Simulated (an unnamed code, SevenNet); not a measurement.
**PtBi (P6₃/mmc, No. 194, 4 atoms in the cell; start mp-1066078): properties by level of theory**

| level (code) | lattice constant a (Å) | c axis length (Å) |
|---|---|---|
| SevenNet-0 | 4.417 | 5.606 |
| SevenNet-l3i5 | 4.417 | 5.602 |
| LDA (unnamed code) | 4.325 | 5.460 |
| PBEsol (unnamed code) | 4.359 | 5.495 |

Caveats: the relaxation could not lower the start's symmetry, so the cell can be a saddle point above a distorted one (SevenNet-0, SevenNet-l3i5, LDA, PBEsol). The unnamed code's density-functional and Hartree–Fock values are scalar-relativistic unless marked +SOC, with PAW data made under PBE.

The computed numbers hold no vibrational or temperature effects.

A start named mp-… is a Materials Project structure, which need not be a measured phase.

The unnamed code is a program for electronic structure.
